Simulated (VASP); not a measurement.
# CsCl: band gap against strain

CsCl (CsCl type, Pm-3m, 33.785 Å³/atom and stress up to 0.02 GPa in the relaxed cell, cube axes along x, y and z) under an equal strain ε along x and y, with z held. PBEsol in VASP (plane waves, PAW), 480 eV, 8×8×8 Γ-centred mesh, Gaussian smearing 0.05 eV; ions are relaxed, or left where forces stay under 0.02 eV/Å, within the symmetry of each cell. Gaps are the smallest on the run's k-mesh, which can miss an edge that lies off it, without spin-orbit coupling; in all rows the valence edge lies at Γ and the conduction edge at Γ.

Here s stands for strain and Eg for gap.

| strain (%) | gap (eV) |
|---|---|
| -3.00 | ? |
| -1.50 | 5.135 |
| -1.00 | 5.164 |
| -0.50 | 5.192 |
| 0.00 | 5.212 |

Fit Eg against s with a straight line, and predict the withheld value at s = -3.00.

Means: s -0.75000, Eg 5.1757. About the means, the sum of products is 0.064750 and the sum of squares of s is 1.2500; the slope is their ratio. Least squares gives Eg = 5.2146 + 0.05180·s. Residuals (row less fit): -0.0019, 0.0012, 0.0033, -0.0026; standard error 0.0034 (degrees of freedom: 2). Over these rows the gap moves by 5.2 ± 0.3 eV per unit strain. At the withheld row, Eg = 5.2146 + 0.05180 × (-3.0) = 5.0592 eV. The calculation gives 5.041 eV, 0.0182 eV below the prediction (10.6 % of the range of Eg in the table). The row lies outside the fitted rows, so this is an extrapolation. From the scatter of the fitted rows alone, a prediction at this place has a standard error of 0.0078 eV, so the miss is 2.3 times that.

A polynomial of degree 2 through the 6 other runs of the series gives 5.038 there, so most of the miss is curvature that the fit leaves out. Rows are the converged runs of the series near zero and its far end, less any whose ions stayed unrelaxed beside relaxed ones; series whose fitted rows scatter by over a few per cent of the range, as at a crossing or softening among them, aren't shown in this form. Most that stay on the fit to the last digits aren't either.
